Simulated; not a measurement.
The parent structure is MgS in the rock salt structure (space group Fm-3m, No. 225; a = 5.2297 Å). Axes: x, y, z lie along the cube axes.

Calculations: plane-wave PAW DFT at the PBE level (unnamed code 420 eV), spin-orbit coupling left out.

For the base:

The band gap is 2.76 eV and the valence-band top at Γ is 0.00, 0.00, 0.00 eV.

Modification: tensor shear ε_xy = +0.86 % (engineering shear γ = 0.0172); the atoms relax in the strained cell.

### Question
What happens to the stress, band gap, energy relative to the base and valence-band top at Γ?

### Answer
The stress (xx, yy, zz, yz, xz, xy; compression positive) is (0.02, 0.02, -0.01, 0.00, 0.00, -0.93) GPa; the band gap falls by 0.09 eV, from 2.76 eV to 2.67 eV; the energy rises by 0.9 meV/atom; the valence-band top at Γ (three highest levels, from the VBM) goes from 0.00, 0.00, 0.00 eV to 0.00, -0.08, -0.15 eV.

Stability against distortions was not tested.
